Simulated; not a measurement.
Start from SnO$_{2}$ in the rutile structure (space group P4_2/mnm, No. 136; a = 4.759 Å, c = 3.200 Å).

The other end (x = 1) is PbO2 in the rutile structure (space group P4_2/mnm, No. 136): 14.11 Å³/atom, gap zero.

Method: r2SCAN, PAW, 500 eV (no spin-orbit coupling), earlier PAW set.

Now apply this change: Pb replaces 75.0 % of the Sn, ordered in a cell of 12 atoms (starting symmetry Immm) and fully relaxed.

Tabulated Pauling electronegativity and covalent radius: Sn 1.96, 1.39 Å; Pb 2.33, 1.46 Å.

Starting cell:

```xyz
12
Lattice="-4.9510 0.0000 -3.3296 4.9510 0.0000 -3.3296 0.0000 -4.9510 3.3296" Properties=species:S:1:pos:R:3 pbc="T T T"
Pb     0.0000     0.0000     0.0000
Pb     0.0000     0.0000    -3.3296
Pb     2.4755    -2.4755    -1.6648
Sn    -2.4755    -2.4755    -1.6648
O     -3.4365    -3.4365     0.0000
O      1.5145    -3.4365     0.0000
O     -0.9610    -3.9901     1.6648
O     -0.9610    -3.9901    -1.6648
O      0.9610    -0.9610    -1.6648
O      0.9610    -0.9610    -4.9944
O     -1.5145    -1.5145     0.0000
O     -1.5145    -1.5145    -3.3296
```

### Question
Estimate the effect on the mixing energy, deviation of the volume from the linear and mean first-shell distances.

### Answer
The mixing energy amounts to +0.01 eV/atom (to 0.01 eV only: unlike meshes or grids); the deviation of the volume from the linear (Vegard-type) interpolation amounts to -0.3 %; the mean first-shell distances amounts to Sn–O 2.080 Å (end compound: two at 2.059 Å and four at 2.065 Å), Pb–O 2.168 Å (end compound: two at 2.167 Å and four at 2.178 Å).

Each cell is one ordered arrangement of few atoms, which overstates ordering effects compared with a random alloy. With Pb present, leaving out spin-orbit coupling can change the band edges. Stability against distortions was not tested. The final runs are not spin-polarised. Gaps under 0.05 eV, about the width of the smearing, are given as zero. A zero or small gap of SnPb3O8 and PbO2 can be the functional's error rather than a property of the material.
